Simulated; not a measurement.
**ZrO2: response to strain**

The parent structure is ZrO2 (space group Pca2_1, No. 29; a = 5.257 Å, b = 5.050 Å, c = 5.070 Å). Axes: x, y, z lie along a, b, c of the conventional cell.

Strains are applied to the cell and any free atomic positions relax; under biaxial strain the out-of-plane vector relaxes too.

Method: PBEsol, PAW, 420 eV (without spin-orbit coupling).

Notes on the quantities. energy relative to the base: free energy F.

| variant | volume per atom | smallest direct gap | energy relative to the base |
|---|---|---|---|
| base | 11.22 Å³ | 3.97 eV | 0 meV/atom |
| biaxial strain −0.79 %, plane normal [001], relaxed out of plane | 11.10 Å³ | 3.93 eV | +2.0 meV/atom |
| biaxial strain +0.35 %, plane normal [001], relaxed out of plane | (withheld) | 3.99 eV | +0.4 meV/atom |
| isotropic strain +1.13 % | 11.60 Å³ | 3.97 eV | (withheld) |
| uniaxial strain ε_zz = +5.85 % | 11.87 Å³ | 3.62 eV | (withheld) |
| tensor shear ε_xz = −2.85 % | 11.21 Å³ | 3.97 eV | +9.6 meV/atom |
| tensor shear ε_xz = −3.84 % | 11.20 Å³ | 3.99 eV | (withheld) |
| tensor shear ε_xy = +0.41 % | 11.22 Å³ | 3.97 eV | +0.3 meV/atom |

Task: What belongs in the blanks?

Result: 
- biaxial strain +0.35 %, plane normal [001], relaxed out of plane, volume per atom: 11.27 Å³
- isotropic strain +1.13 %, energy relative to the base: +8.1 meV/atom
- uniaxial strain ε_zz = +5.85 %, energy relative to the base: +43 meV/atom
- tensor shear ε_xz = −3.84 %, energy relative to the base: +17 meV/atom

Whether these cells are dynamically stable was not tested. This is not the structure that ZrO2 has at room temperature and ambient pressure.
